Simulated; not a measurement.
Start of a relaxation of (Zr,Ti)O2 alloy cell TiZrO4 (polar orthorhombic (Pca2_1) start), prepared with a machine-learned potential:

```yaml
crystal:
  lattice:
    - [5.24645, 0.00000, 0.00000]
    - [0.00000, 9.92235, 0.00000]
    - [0.00000, 0.00000, 4.99558]
  atoms:
    - { symbol: Ti, position: [0.52446, 0.36782, 0.26349] }
    - { symbol: Zr, position: [0.53279, 0.86714, 0.25596] }
    - { symbol: Zr, position: [0.96721, 0.36714, 0.75596] }
    - { symbol: Ti, position: [0.97554, 0.86782, 0.76349] }
    - { symbol: Ti, position: [0.47554, 0.13218, 0.76349] }
    - { symbol: Zr, position: [0.46721, 0.63286, 0.75596] }
    - { symbol: Zr, position: [0.03279, 0.13286, 0.25596] }
    - { symbol: Ti, position: [0.02446, 0.63218, 0.26349] }
    - { symbol: O, position: [0.86401, 0.47622, 0.12815] }
    - { symbol: O, position: [0.87952, 0.96118, 0.09904] }
    - { symbol: O, position: [0.62048, 0.46117, 0.59904] }
    - { symbol: O, position: [0.63599, 0.97622, 0.62815] }
    - { symbol: O, position: [0.13599, 0.02378, 0.62815] }
    - { symbol: O, position: [0.12048, 0.53883, 0.59904] }
    - { symbol: O, position: [0.37952, 0.03883, 0.09904] }
    - { symbol: O, position: [0.36401, 0.52378, 0.12815] }
    - { symbol: O, position: [0.29235, 0.26038, 0.51019] }
    - { symbol: O, position: [0.27411, 0.77124, 0.51116] }
    - { symbol: O, position: [0.22588, 0.27124, 0.01116] }
    - { symbol: O, position: [0.20765, 0.76038, 0.01020] }
    - { symbol: O, position: [0.70765, 0.23962, 0.01020] }
    - { symbol: O, position: [0.72589, 0.72876, 0.01116] }
    - { symbol: O, position: [0.77412, 0.22876, 0.51116] }
    - { symbol: O, position: [0.79235, 0.73962, 0.51019] }
```

Computed with PBE (plane waves to 420 eV, PAW). Scalar-relativistic, without spin–orbit coupling; the runs are not spin-polarised. Its k-point mesh 4×2×4, Fermi–Dirac width 0.01 eV.

Held fixed: nothing of the cell; free forces relaxed under 0.03 eV/Å.

What does it relax into, and how much energy is released?

The energy falls by 1.318 eV, and the end has space group Pna2_1, which the start had and the run cannot lower.

```yaml
crystal:
  lattice:
    - [5.71455, 0.00000, 0.00000]
    - [0.00000, 9.61352, 0.00000]
    - [0.00000, 0.00000, 5.08255]
  atoms:
    - { symbol: Ti, position: [0.56089, 0.37334, 0.30421] }
    - { symbol: Zr, position: [0.57738, 0.87553, 0.30056] }
    - { symbol: Zr, position: [0.92262, 0.37553, 0.80056] }
    - { symbol: Ti, position: [0.93911, 0.87334, 0.80421] }
    - { symbol: Ti, position: [0.43911, 0.12666, 0.80421] }
    - { symbol: Zr, position: [0.42262, 0.62447, 0.80056] }
    - { symbol: Zr, position: [0.07738, 0.12447, 0.30056] }
    - { symbol: Ti, position: [0.06089, 0.62666, 0.30421] }
    - { symbol: O, position: [0.85534, 0.50171, 0.13124] }
    - { symbol: O, position: [0.87851, 0.98004, 0.11192] }
    - { symbol: O, position: [0.62149, 0.48004, 0.61192] }
    - { symbol: O, position: [0.64466, 0.00171, 0.63124] }
    - { symbol: O, position: [0.14466, 0.99829, 0.63124] }
    - { symbol: O, position: [0.12149, 0.51996, 0.61192] }
    - { symbol: O, position: [0.37851, 0.01996, 0.11192] }
    - { symbol: O, position: [0.35534, 0.49829, 0.13124] }
    - { symbol: O, position: [0.37183, 0.24003, 0.47111] }
    - { symbol: O, position: [0.35714, 0.73108, 0.44897] }
    - { symbol: O, position: [0.14286, 0.23108, 0.94897] }
    - { symbol: O, position: [0.12817, 0.74003, 0.97111] }
    - { symbol: O, position: [0.62817, 0.25997, 0.97111] }
    - { symbol: O, position: [0.64286, 0.76892, 0.94897] }
    - { symbol: O, position: [0.85714, 0.26892, 0.44897] }
    - { symbol: O, position: [0.87183, 0.75997, 0.47111] }
```
